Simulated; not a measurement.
The structure below was relaxed with r2SCAN+rVV10 (PAW; 500 eV plane waves; spin-orbit coupling left out).

```yaml
crystal:
  lattice:
    - [1.25012, 0.72176, 3.25317]
    - [-1.25012, 0.72176, 3.25317]
    - [0.00000, -1.44352, 3.25317]
  atoms:
    - { symbol: B, position: [0.66652, 0.66652, 0.66652] }
    - { symbol: N, position: [0.33348, 0.33348, 0.33348] }
```

Task: Find the space group and the Wyckoff positions.

Result: Space group R3m, hexagonal axes (No. 160); a = b = 2.500 Å, c = 9.759 Å, α = β = 90.00°, γ = 120.00°

| atom | site | symmetry | x | y | z |
|---|---|---|---|---|---|
| B | 3a | 3m | 0.0000 | 0.0000 | 0.6665 |
| N | 3a | 3m | 0.0000 | 0.0000 | 0.3335 |

The origin along z and the sense of the polar axis are free in R3m; those of the given cell are kept here.

Each relaxation kept the symmetry of its starting cell; stability was not tested.
